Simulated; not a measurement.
Results of RPBE (plane waves, PAW) for NiAs-type NiAs.

Numerical settings: plane-wave cutoff 520 eV, 18×18×12 k mesh (along the axes of the cell as run), Fermi–Dirac smearing 0.05 eV, no spin polarisation, scalar-relativistic PAW data made under PBE.

Shape and atoms are relaxed at each volume.

Pressure at four volumes; x = ln(V/14.887 Å³). One pressure is withheld.

| V (Å³/atom) | x | P (GPa) |
|---|---|---|
| 14.291 | -0.0409 | 5.53 |
| 14.887 | 0.0000 | 0.01 |
| 15.184 | 0.0198 | -2.31 |
| 15.482 | 0.0392 | ? |

Task: Pass a parabola P(x) through the three rows shown, estimate the bulk modulus and its pressure derivative near zero pressure, and predict the withheld pressure.

Result: Slopes between the rows: (0.01 − (5.53))/(0.0000 − (-0.0409)) = -134.96 and (-2.31 − (0.01))/(0.0198 − (0.0000)) = -117.17 GPa. Their difference over the span 0.0607 is c = 17.79/0.0607 = 293.1 GPa, so P(x) = 5.53 + (-134.96)(x − (-0.0409)) + 293.1 (x − (-0.0409))(x − (0.0000)). At the middle row B = −dP/dx = −[-134.96 + 293.1 × 0.0409] = 123.0 GPa, and B′ = dB/dP = 2c/B = 4.8. At x = 0.0392 the parabola gives -4.36 GPa; the run gives -4.37 GPa. The Birch–Murnaghan fit to the energies at all volumes has B0 = 123 GPa and B′ = 4.8.

Note: the bulk modulus comes from volumes at which shape and atoms were relaxed.
